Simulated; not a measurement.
**Carrier properties of CsPbCl₃ under load (space group Cmmm)**

```
CsPbCl3
1.0
    5.66412     0.26877     0.00000
    0.26877     5.66412     0.00000
    0.00000     0.00000     5.60934
Cs Pb Cl
1 1 3
Cartesian
  0.00000   0.00000   0.00000
  2.96645   2.96645   2.80467
  0.13439   2.83206   2.80467
  2.83206   0.13439   2.80467
  2.96645   2.96645   0.00000
```

The numbers are results of PBEsol with spin-orbit coupling, rigid bands (plane waves, PAW), not measurements. Condition of this run: uniaxial stress along [110] of -1 GPa (compression positive) (the target of the relaxation). Geometry: cell and atoms relaxed with PBEsol, then loaded as said. The cell is the ideal cubic perovskite, strained by this tension and too small to let the octahedra tilt; real CsPbCl₃ has tilted octahedra at room temperature, so the numbers describe the untilted model.

| Quantity | Result |
|---|---|
| band gap | 0.67 eV |
| electron conductivity mass (300 K, dilute) | 0.176 mₑ |
| hole conductivity mass (300 K, dilute) | 0.162 (x), 0.162 (y), 0.151 (z) mₑ |
| effective density of states N_c (300 K) | 1.7e18 cm⁻³ |
| effective density of states N_v (300 K) | 1.4e18 cm⁻³ |
| density-of-states mass, electrons | 0.165 mₑ |
| density-of-states mass, holes | 0.148 mₑ |
| Seebeck coefficient, n-type 1e19 cm⁻³, 300 K | -102 μV/K |
| Seebeck coefficient, p-type 1e19 cm⁻³, 300 K | 94 μV/K |

The hole masses are diagonal components in the axes of the cell above. The load also gives the hole conductivity an xy term about as large as the difference between x and z, so holes are lighter along [110] than across it in the xy plane, although the x and y entries are equal. The electron mass is an average over directions.

Rigid bands; masses and Seebeck coefficients take one relaxation time τ for all states and one kind of carrier; polarons and phonon drag are left out.
